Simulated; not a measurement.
Structure of liquid or glassy (it is in mid-quench) Si24O47Cl2 (periodic cell): The frame is taken from the quench, at a set temperature of 2537 K (mean kinetic temperature of the ramp that ends there 3036 K), run with the CHGNet potential and a short-range wall. Anions were pushed apart under 1.9 Å during the dynamics, to hinder bonds among them. The volume is set by the preparation, not predicted. It is a model cell: composition and starting density were chosen by hand, and all elements were melted together. The stretch lasted under a few ps.

```
Cl2O47Si24
1.0
   10.40744     0.00000     0.00000
    0.00000    10.40744     0.00000
    0.00000     0.00000    10.40744
Si O Cl
24 47 2
Direct
  0.35911   0.87128   0.24927
  0.68917   0.25474   0.44543
  0.19942   0.83785   0.78377
  0.81877   0.65888   0.14956
  0.26025   0.10666   0.62600
  0.34344   0.72919   0.99997
  0.61587   0.31318   0.95201
  0.27869   0.14017   0.31617
  0.13509   0.57866   0.13946
  0.91682   0.51741   0.66145
  0.94600   0.92021   0.48301
  0.77464   0.93576   0.23342
  0.52695   0.52443   0.75871
  0.93231   0.93475   0.81235
  0.48802   0.36395   0.25188
  0.76116   0.67928   0.86257
  0.85548   0.13864   0.01487
  0.07981   0.28595   0.14956
  0.19024   0.69417   0.43088
  0.95944   0.19932   0.38825
  0.50836   0.25398   0.69764
  0.26508   0.57915   0.67888
  0.53282   0.66659   0.22138
  0.08917   0.35613   0.63245
  0.73517   0.24357   0.99995
  0.34362   0.80641   0.86020
  0.61778   0.66599   0.78228
  0.58059   0.21682   0.53179
  0.27009   0.95711   0.71503
  0.86727   0.04673   0.15006
  0.40275   0.15587   0.65405
  0.94483   0.29324   0.25864
  0.05117   0.53435   0.57533
  0.32387   0.83743   0.10789
  0.37687   0.58850   0.78287
  0.88695   0.06997   0.89252
  0.78162   0.61887   0.99485
  0.27524   0.06882   0.46853
  0.06652   0.88364   0.85460
  0.64206   0.35225   0.33905
  0.48231   0.66290   0.05315
  0.61599   0.43128   0.83699
  0.76772   0.92414   0.39419
  0.86172   0.64100   0.74361
  0.45132   0.52295   0.26752
  0.86105   0.81503   0.17044
  0.41036   0.23665   0.29141
  0.21514   0.65858   0.03179
  0.19691   0.42954   0.73432
  0.49230   0.40482   0.67893
  0.29599   0.60342   0.53330
  0.68481   0.63180   0.22558
  0.83321   0.82826   0.87114
  0.02696   0.78460   0.46881
  0.39119   0.03687   0.26395
  0.17239   0.42393   0.15374
  0.98027   0.22361   0.04903
  0.51796   0.22503   0.87068
  0.00788   0.06862   0.37829
  0.92732   0.96613   0.64041
  0.55585   0.35314   0.10723
  0.17817   0.19515   0.20441
  0.25902   0.83248   0.36369
  0.84119   0.21174   0.47413
  0.50870   0.79686   0.32509
  0.13952   0.63392   0.28526
  0.13040   0.19306   0.69528
  0.96725   0.38358   0.73148
  0.98702   0.62011   0.14072
  0.13946   0.72361   0.69498
  0.07559   0.30172   0.45305
  0.62513   0.97202   0.07313
  0.78592   0.50574   0.55123
```

Level of theory: PBE, scalar-relativistic without spin-orbit coupling (plane waves to 420 eV, PAW). Sampling: the zone centre alone; Fermi-Dirac width 0.1 eV; no spin polarisation.

Question: What static pressure (without the ions' kinetic part) does the frame have on this sampling and cutoff?

Answer: -3.22 GPa

Question: Give the DFT forces beside those of the CHGNet potential, and the mean absolute difference of the components.

Answer: 
| atom | Fx | Fy | Fz | Fx CHGNet | Fy CHGNet | Fz CHGNet |
|---|---|---|---|---|---|---|
| Si1 | 2.48 | 3.04 | 4.35 | 2.40 | 3.05 | 4.18 |
| Si2 | 4.06 | 1.68 | -1.62 | 3.73 | 1.47 | -2.06 |
| Si3 | 1.48 | 1.00 | -0.40 | 1.60 | 0.73 | -0.49 |
| Si4 | 4.19 | 1.73 | -2.70 | 3.75 | 1.79 | -2.54 |
| Si5 | -3.00 | -2.39 | 1.92 | -2.33 | -2.60 | 2.14 |
| Si6 | 3.27 | 1.16 | -0.89 | 3.37 | 1.15 | -1.02 |
| Si7 | -3.61 | 3.12 | 2.03 | -3.79 | 3.12 | 1.98 |
| Si8 | 3.27 | -0.81 | 0.50 | 3.83 | -0.84 | 0.38 |
| Si9 | -0.98 | -0.49 | 1.83 | -1.06 | 0.13 | 1.95 |
| Si10 | 7.02 | 2.02 | 5.02 | 4.88 | 2.09 | 3.36 |
| Si11 | 0.03 | 0.76 | 0.06 | -0.31 | 0.56 | 0.16 |
| Si12 | 2.16 | 0.64 | -3.08 | 1.79 | 0.39 | -3.16 |
| Si13 | 0.42 | 6.57 | 3.33 | -0.02 | 6.48 | 2.77 |
| Si14 | -3.15 | 0.86 | -1.03 | -3.41 | 0.93 | -1.27 |
| Si15 | 3.01 | 1.53 | -1.46 | 3.36 | 1.10 | -1.37 |
| Si16 | 1.05 | 3.27 | -5.63 | 1.14 | 3.34 | -5.27 |
| Si17 | -0.31 | 1.99 | 5.65 | -0.54 | 2.09 | 5.41 |
| Si18 | -5.80 | 3.96 | 1.03 | -5.51 | 3.86 | 1.11 |
| Si19 | -1.90 | 1.30 | -2.67 | -2.01 | 1.79 | -2.53 |
| Si20 | 3.54 | 10.92 | -2.27 | 2.84 | 10.60 | -1.70 |
| Si21 | -0.12 | -1.73 | 0.63 | 0.50 | -1.17 | 0.76 |
| Si22 | -6.46 | -1.57 | 2.54 | -6.22 | -1.49 | 2.71 |
| Si23 | -1.93 | -1.79 | -0.45 | -2.13 | -1.50 | -0.30 |
| Si24 | 1.30 | -1.30 | -0.59 | 1.53 | -1.26 | -1.19 |
| O25 | 3.78 | -2.00 | 0.22 | 4.05 | -2.30 | 0.29 |
| O26 | -2.04 | -1.02 | 1.88 | -2.10 | -1.39 | 2.15 |
| O27 | -0.47 | -1.49 | 0.19 | -0.56 | -1.61 | 0.28 |
| O28 | -1.89 | -0.82 | 5.46 | -1.31 | -0.93 | 5.53 |
| O29 | -0.95 | 3.51 | -2.95 | -1.11 | 4.03 | -3.21 |
| O30 | -1.93 | 0.19 | 0.90 | -2.25 | 0.41 | 0.89 |
| O31 | -0.36 | 0.57 | 0.98 | -1.17 | 0.20 | 1.19 |
| O32 | 1.52 | -0.55 | 0.14 | 1.52 | -0.28 | 0.33 |
| O33 | -0.44 | -1.05 | -0.26 | -0.75 | -1.33 | -0.20 |
| O34 | 0.03 | 1.86 | 0.62 | 0.29 | 1.96 | 0.71 |
| O35 | 3.15 | -0.81 | 0.02 | 3.31 | -0.69 | 0.23 |
| O36 | 1.13 | -3.87 | -5.89 | 1.18 | -3.96 | -5.85 |
| O37 | -0.06 | -1.19 | 4.11 | -0.15 | -1.26 | 3.98 |
| O38 | -1.55 | 2.42 | -0.65 | -2.09 | 2.70 | -0.34 |
| O39 | 2.29 | 0.32 | 1.01 | 2.66 | 0.36 | 1.19 |
| O40 | -0.99 | -0.28 | -0.96 | -0.97 | 0.09 | -1.05 |
| O41 | -0.07 | 0.61 | 1.76 | -0.10 | 0.78 | 1.98 |
| O42 | 3.91 | -1.36 | 5.96 | 3.76 | -1.25 | 5.99 |
| O43 | 2.40 | 0.54 | -0.45 | 2.29 | 0.67 | -0.79 |
| O44 | 0.86 | -1.85 | 0.90 | 0.89 | -1.75 | 0.95 |
| O45 | 0.92 | 0.18 | 0.19 | 0.78 | 0.14 | 0.25 |
| O46 | -2.22 | -1.64 | 0.91 | -2.35 | -1.72 | 0.89 |
| O47 | -0.97 | 3.52 | 1.21 | -1.15 | 3.71 | 1.15 |
| O48 | -2.41 | -3.12 | -0.24 | -2.56 | -3.45 | -0.23 |
| O49 | 2.42 | 2.16 | -2.50 | 2.73 | 2.38 | -2.35 |
| O50 | -2.55 | -1.97 | -5.59 | -2.49 | -1.95 | -5.38 |
| O51 | -0.61 | 1.92 | -4.12 | -0.67 | 1.76 | -4.04 |
| O52 | 1.14 | -0.35 | 0.22 | 1.36 | -0.38 | 0.01 |
| O53 | -1.93 | -0.21 | -0.34 | -2.01 | -0.15 | -0.47 |
| O54 | 0.48 | 1.00 | -0.46 | 0.78 | 0.94 | -0.68 |
| O55 | -2.52 | -4.96 | -1.14 | -2.31 | -5.39 | -1.36 |
| O56 | -1.83 | -0.71 | -1.73 | -2.12 | -0.56 | -1.89 |
| O57 | 2.47 | 1.59 | -1.97 | 2.82 | 1.78 | -2.25 |
| O58 | -0.45 | -1.09 | -3.96 | -0.66 | -1.25 | -3.88 |
| O59 | 1.71 | -11.21 | 1.54 | 1.90 | -11.16 | 1.33 |
| O60 | -0.09 | -0.88 | -0.37 | -0.01 | -0.86 | 0.04 |
| O61 | -0.64 | -0.19 | -2.01 | -0.67 | 0.00 | -2.30 |
| O62 | 4.20 | -4.75 | 3.04 | 3.90 | -4.61 | 3.03 |
| O63 | -0.50 | -1.94 | 1.22 | -0.38 | -2.01 | 1.05 |
| O64 | -7.32 | 0.78 | 2.21 | -7.16 | 0.88 | 2.18 |
| O65 | -1.87 | -1.77 | -4.39 | -2.16 | -1.75 | -4.48 |
| O66 | 3.10 | 0.48 | 4.52 | 3.48 | 0.24 | 4.73 |
| O67 | 2.45 | -0.12 | -2.84 | 2.50 | -0.35 | -2.97 |
| O68 | -2.41 | -0.26 | -0.24 | -2.81 | -0.14 | -0.32 |
| O69 | -5.27 | -0.88 | -1.55 | -4.93 | -1.51 | -1.83 |
| O70 | 3.79 | -2.40 | 0.64 | 3.77 | -2.54 | 0.55 |
| O71 | 0.13 | -0.16 | 3.40 | 0.14 | -0.07 | 3.47 |
| Cl72 | -0.01 | -0.81 | 1.77 | 0.75 | -0.74 | 2.34 |
| Cl73 | -7.61 | -1.44 | -6.52 | -5.25 | -1.51 | -4.83 |
(forces in eV/Å)
Mean absolute difference 0.231 eV/Å against an r.m.s. DFT component of 2.73 eV/Å.
